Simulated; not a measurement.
```
ZnS
1.0
    3.84528     0.00000     0.02576
   -1.92264     3.33011    -0.01288
    0.04224     0.00000     6.30521
Zn S
2 2
Direct
  0.33231   0.66661   0.00023
  0.66571   0.33339   0.50023
  0.33435   0.66673   0.37477
  0.66763   0.33327   0.87477
```

No spin polarisation.

Computed with PBE (PAW; 420 eV plane waves; no spin-orbit coupling). Settings: 10×10×5 k-points, 0.05 eV Fermi–Dirac smearing.

What is the computed electron mass?

0.16 mₑ along z, 0.18 mₑ across (at Γ).

Predict the gap character.

Direct at Γ.

The cells carry an imposed strain or load. Masses are band curvatures over ±0.01 Å⁻¹ around the edge. No phonon test of stability was made. The cell was made from ZnS in the wurtzite structure (space group P6_3mc, No. 186) by this change: tensor shear ε_xz = +0.67 %.
